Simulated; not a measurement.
Start of a relaxation of rock-salt MgO (1 1 1) on beta Ga2O3 (-2 0 1) (film strained to the substrate, faces as cut), prepared with a machine-learned potential:

```yaml
crystal:
  lattice:
    - [3.08342, 0.00000, -0.05993]
    - [1.54171, 7.48293, -0.11882]
    - [-2.05925, -1.56275, 24.84350]
  atoms:
    - { symbol: Ga, position: [0.37605, 0.14716, 0.06207] }
    - { symbol: Ga, position: [0.61548, 0.69059, 0.09751] }
    - { symbol: Ga, position: [0.02621, 0.02140, 0.17745] }
    - { symbol: Ga, position: [0.33340, 0.40141, 0.17544] }
    - { symbol: Ga, position: [0.73675, 0.73212, 0.25147] }
    - { symbol: Ga, position: [0.01925, 0.28374, 0.29322] }
    - { symbol: Ga, position: [0.42254, 0.61441, 0.36925] }
    - { symbol: Ga, position: [0.72979, 0.99443, 0.36727] }
    - { symbol: Ga, position: [0.14039, 0.32508, 0.44718] }
    - { symbol: Ga, position: [0.37890, 0.86804, 0.48266] }
    - { symbol: O, position: [0.20702, 0.32717, 0.01660] }
    - { symbol: O, position: [0.75919, 0.47661, 0.13322] }
    - { symbol: O, position: [0.43131, 0.14696, 0.13535] }
    - { symbol: O, position: [0.53792, 0.68222, 0.02344] }
    - { symbol: O, position: [0.07412, 0.81673, 0.12295] }
    - { symbol: O, position: [0.89712, 0.02908, 0.02609] }
    - { symbol: O, position: [0.59782, 0.94635, 0.21810] }
    - { symbol: O, position: [0.15809, 0.06966, 0.32666] }
    - { symbol: O, position: [0.81448, 0.73948, 0.32754] }
    - { symbol: O, position: [0.94141, 0.27640, 0.21715] }
    - { symbol: O, position: [0.47969, 0.40348, 0.31769] }
    - { symbol: O, position: [0.27624, 0.61245, 0.22698] }
    - { symbol: O, position: [0.99676, 0.53916, 0.41149] }
    - { symbol: O, position: [0.54759, 0.68790, 0.52807] }
    - { symbol: O, position: [0.21685, 0.33304, 0.52124] }
    - { symbol: O, position: [0.32439, 0.86875, 0.40933] }
    - { symbol: O, position: [0.85777, 0.98609, 0.51861] }
    - { symbol: O, position: [0.68172, 0.19897, 0.42177] }
    - { symbol: Mg, position: [0.14631, 0.56947, 0.56562] }
    - { symbol: Mg, position: [0.53465, 0.89662, 0.58395] }
    - { symbol: Mg, position: [0.80641, 0.23603, 0.56429] }
    - { symbol: Mg, position: [0.35017, 0.37203, 0.66890] }
    - { symbol: Mg, position: [0.69374, 0.69876, 0.67374] }
    - { symbol: Mg, position: [0.02500, 0.04255, 0.67449] }
    - { symbol: Mg, position: [0.54299, 0.17611, 0.77218] }
    - { symbol: Mg, position: [0.87691, 0.50750, 0.77235] }
    - { symbol: Mg, position: [0.21129, 0.83894, 0.77251] }
    - { symbol: Mg, position: [0.72934, 0.97251, 0.87018] }
    - { symbol: Mg, position: [0.06070, 0.31625, 0.87097] }
    - { symbol: Mg, position: [0.40420, 0.64301, 0.87578] }
    - { symbol: Mg, position: [0.94815, 0.77906, 0.98037] }
    - { symbol: Mg, position: [0.21975, 0.11841, 0.96073] }
    - { symbol: Mg, position: [0.60831, 0.44565, 0.97908] }
    - { symbol: O, position: [0.75587, 0.46937, 0.61986] }
    - { symbol: O, position: [0.10504, 0.80432, 0.62666] }
    - { symbol: O, position: [0.42507, 0.13635, 0.62141] }
    - { symbol: O, position: [0.94922, 0.27457, 0.72199] }
    - { symbol: O, position: [0.28377, 0.60381, 0.72242] }
    - { symbol: O, position: [0.61821, 0.93960, 0.72316] }
    - { symbol: O, position: [0.13612, 0.07547, 0.82152] }
    - { symbol: O, position: [0.47061, 0.41123, 0.82228] }
    - { symbol: O, position: [0.80522, 0.74049, 0.82269] }
    - { symbol: O, position: [0.32925, 0.87869, 0.92326] }
    - { symbol: O, position: [0.64940, 0.21067, 0.91803] }
    - { symbol: O, position: [0.99859, 0.54569, 0.92483] }
```

Calculation: PBE (plane waves to 420 eV, PAW). Spin–orbit coupling is left out; the runs are not spin-polarised. Its k-point mesh 8×3×1, Fermi–Dirac width 0.05 eV.

Held fixed: cell quantities a, b, gamma; free forces relaxed under 0.04 eV/Å.

Task: What does it relax into, and how much energy is released?

Result: The energy falls by 0.097 eV, and the end has space group P-1.

```yaml
crystal:
  lattice:
    - [3.08267, -0.00043, -0.09052]
    - [1.54055, 7.48226, -0.16634]
    - [-2.30566, -1.66979, 24.81186]
  atoms:
    - { symbol: Ga, position: [0.34950, 0.14819, 0.06178] }
    - { symbol: Ga, position: [0.61189, 0.69056, 0.09730] }
    - { symbol: Ga, position: [0.02553, 0.02268, 0.17750] }
    - { symbol: Ga, position: [0.33406, 0.40034, 0.17503] }
    - { symbol: Ga, position: [0.74250, 0.73324, 0.25102] }
    - { symbol: Ga, position: [0.01264, 0.28216, 0.29368] }
    - { symbol: Ga, position: [0.42108, 0.61506, 0.36966] }
    - { symbol: Ga, position: [0.72962, 0.99273, 0.36720] }
    - { symbol: Ga, position: [0.14320, 0.32484, 0.44739] }
    - { symbol: Ga, position: [0.40556, 0.86714, 0.48291] }
    - { symbol: O, position: [0.20964, 0.33092, 0.01680] }
    - { symbol: O, position: [0.75483, 0.47574, 0.13296] }
    - { symbol: O, position: [0.42261, 0.14676, 0.13570] }
    - { symbol: O, position: [0.54026, 0.68286, 0.02308] }
    - { symbol: O, position: [0.07524, 0.81536, 0.12348] }
    - { symbol: O, position: [0.87208, 0.03115, 0.02605] }
    - { symbol: O, position: [0.60304, 0.94912, 0.21891] }
    - { symbol: O, position: [0.15209, 0.06628, 0.32579] }
    - { symbol: O, position: [0.81655, 0.73918, 0.32740] }
    - { symbol: O, position: [0.93857, 0.27621, 0.21729] }
    - { symbol: O, position: [0.47553, 0.40319, 0.31755] }
    - { symbol: O, position: [0.27960, 0.61221, 0.22715] }
    - { symbol: O, position: [0.00030, 0.53967, 0.41174] }
    - { symbol: O, position: [0.54533, 0.68441, 0.52789] }
    - { symbol: O, position: [0.21473, 0.33247, 0.52161] }
    - { symbol: O, position: [0.33249, 0.86864, 0.40900] }
    - { symbol: O, position: [0.88295, 0.98418, 0.51864] }
    - { symbol: O, position: [0.67984, 0.20003, 0.42122] }
    - { symbol: Mg, position: [0.14076, 0.57016, 0.56590] }
    - { symbol: Mg, position: [0.50035, 0.89462, 0.58439] }
    - { symbol: Mg, position: [0.80597, 0.23536, 0.56447] }
    - { symbol: Mg, position: [0.34279, 0.37220, 0.66881] }
    - { symbol: Mg, position: [0.68509, 0.69836, 0.67400] }
    - { symbol: Mg, position: [0.01398, 0.04188, 0.67434] }
    - { symbol: Mg, position: [0.54300, 0.17566, 0.77200] }
    - { symbol: Mg, position: [0.87743, 0.50765, 0.77235] }
    - { symbol: Mg, position: [0.21189, 0.83965, 0.77270] }
    - { symbol: Mg, position: [0.74091, 0.97342, 0.87035] }
    - { symbol: Mg, position: [0.06981, 0.31695, 0.87069] }
    - { symbol: Mg, position: [0.41211, 0.64311, 0.87588] }
    - { symbol: Mg, position: [0.94900, 0.77996, 0.98022] }
    - { symbol: Mg, position: [0.25453, 0.12070, 0.96030] }
    - { symbol: Mg, position: [0.61420, 0.44517, 0.97879] }
    - { symbol: O, position: [0.74567, 0.46952, 0.61994] }
    - { symbol: O, position: [0.08644, 0.80329, 0.62656] }
    - { symbol: O, position: [0.41342, 0.13617, 0.62073] }
    - { symbol: O, position: [0.94416, 0.27425, 0.72178] }
    - { symbol: O, position: [0.28004, 0.60418, 0.72254] }
    - { symbol: O, position: [0.61279, 0.93966, 0.72295] }
    - { symbol: O, position: [0.14211, 0.07564, 0.82174] }
    - { symbol: O, position: [0.47488, 0.41112, 0.82215] }
    - { symbol: O, position: [0.81076, 0.74105, 0.82291] }
    - { symbol: O, position: [0.34149, 0.87914, 0.92397] }
    - { symbol: O, position: [0.66846, 0.21202, 0.91813] }
    - { symbol: O, position: [0.00924, 0.54579, 0.92475] }
```
